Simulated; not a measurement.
Subject: the energy of configuration A over configuration B. The value is E(A) − E(B).

Cell A: a slab of composition Co3Si18H built on Si (diamond, Fd-3m) (111), with 13 atoms on that crystal's sites, 22 atoms, hexagonal cell of 3.87 Å (13.0 Å²), symmetry P3m1 within 0.02 Å, 27.4 Å thick under 16 Å of vacuum, in-plane vectors held at the crystal's; planes from bottom to top: H | Si × 12 | CoSi | Si × 2 | Co | Si × 2 | Co | Si, its two faces unlike (dipole correction applied); foreign atoms: H bound to 1 Si at 1.50 Å; Co bound to 8 Si at 2.27–2.48 Å; Co bound to 8 Si at 2.27–2.38 Å; Co bound to 7 Si at 2.30–2.37 Å; spin state with PBE: no moments, k-point mesh 9×9×1.
```yaml
crystal:
  lattice:
    - [3.86767, 0.00000, 0.00000]
    - [1.93383, 3.34950, 0.00000]
    - [0.00000, 0.00000, 43.53858]
  atoms:
    - { symbol: H, position: [0.66667, 0.66667, 0.18250] }
    - { symbol: Si, position: [0.66667, 0.66667, 0.21706] }
    - { symbol: Si, position: [0.00000, 0.00000, 0.23455] }
    - { symbol: Si, position: [0.00000, 0.00000, 0.28888] }
    - { symbol: Si, position: [0.33333, 0.33333, 0.30702] }
    - { symbol: Si, position: [0.33333, 0.33333, 0.36140] }
    - { symbol: Si, position: [0.66667, 0.66667, 0.37953] }
    - { symbol: Si, position: [0.66667, 0.66667, 0.43392] }
    - { symbol: Si, position: [0.00000, 0.00000, 0.45206] }
    - { symbol: Si, position: [0.00000, 0.00000, 0.50646] }
    - { symbol: Si, position: [0.33333, 0.33333, 0.52461] }
    - { symbol: Si, position: [0.33333, 0.33333, 0.57880] }
    - { symbol: Si, position: [0.66667, 0.66667, 0.59957] }
    - { symbol: Si, position: [0.00000, 0.00000, 0.64422] }
    - { symbol: Co, position: [0.66667, 0.66667, 0.65345] }
    - { symbol: Si, position: [0.33333, 0.33333, 0.67502] }
    - { symbol: Si, position: [0.66667, 0.66667, 0.71035] }
    - { symbol: Co, position: [0.33333, 0.33333, 0.72711] }
    - { symbol: Si, position: [0.00000, 0.00000, 0.74573] }
    - { symbol: Si, position: [0.33333, 0.33333, 0.78045] }
    - { symbol: Co, position: [0.00000, 0.00000, 0.79845] }
    - { symbol: Si, position: [0.66667, 0.66667, 0.81247] }
```

Cell B: a slab of composition Co3Si18H built on Si (diamond, Fd-3m) (111), with 14 atoms on that crystal's sites, 22 atoms, hexagonal cell of 3.87 Å (13.0 Å²), symmetry P3m1 within 0.02 Å, 27.7 Å thick under 17 Å of vacuum, in-plane vectors held at the crystal's; planes from bottom to top: H | Si × 13 | Co | Si × 2 | Co | Si × 2 | Co | Si, its two faces unlike (dipole correction applied); foreign atoms: H bound to 1 Si at 1.50 Å; Co bound to 7 Si at 2.25–2.34 Å; Co bound to 8 Si at 2.32–2.36 Å; Co bound to 7 Si at 2.28–2.35 Å; spin state with PBE: no moments, k-point mesh 9×9×1.
```xyz
22
Lattice="3.8677 0.0000 0.0000 1.9338 3.3495 0.0000 0.0000 0.0000 44.3223" Properties=species:S:1:pos:R:3 pbc="T T T"
H      3.8677     2.2330     8.1340
Si     3.8677     2.2330     9.6385
Si     0.0000     0.0000    10.3995
Si     0.0000     0.0000    12.7643
Si     1.9338     1.1165    13.5537
Si     1.9338     1.1165    15.9210
Si     3.8677     2.2330    16.7097
Si     3.8677     2.2330    19.0779
Si     0.0000     0.0000    19.8667
Si     0.0000     0.0000    22.2350
Si     1.9338     1.1165    23.0248
Si     1.9338     1.1165    25.3951
Si     3.8677     2.2330    26.1859
Si     3.8677     2.2330    28.5619
Co     1.9338     1.1165    29.2743
Si     0.0000     0.0000    29.8077
Si     1.9338     1.1165    31.5223
Co     0.0000     0.0000    32.1563
Si     3.8677     2.2330    32.9272
Si     0.0000     0.0000    34.4918
Co     3.8677     2.2330    35.2114
Si     1.9338     1.1165    35.8347
```

Plane-wave PAW calculations with the program, its PAW set soft_1, cutoff 420 eV, 500 eV for r2SCAN. The structures are at rest with PBE, within the held lattices; other levels are single points on them. Neutral cells; Fermi-Dirac smearing of at most 0.05 eV in the solids, energies taken to zero width. The lattices are those relaxed with PBE or held as stated, so at other levels the solids can be strained, which adds to the spread. Larger cells are relaxed from a start prepared with the learned potential CHGNet till forces fall under 0.03 eV/Å, which some starts already meet. A dispersion term (D3(BJ), or D4 for r2SCAN) was computed beside these levels and is taken off wherever the name lacks it. Space groups of crystals are read within 0.01 Å. Static lattices, no vibrational contributions. No structure search was made; lower ones may exist. No correction for cell size. Cell A has symmetry P3m1 within 0.02 Å and got no random move, so less symmetric positions, which may lie lower, weren't tried. Cell B has symmetry P3m1 within 0.02 Å and got no random move, so less symmetric positions, which may lie lower, weren't tried.

Q: What is the computed value (PBE)?

A: -0.25 eV for A less B, so A lies lower.

Q: List the value at the remaining levels and say how far they part.

A: 
```tsv
Functional	value (eV)	less PBE
r2SCAN	-0.18	0.07
```

The levels shown span 0.07 eV, from PBE (-0.25) to r2SCAN (-0.18).
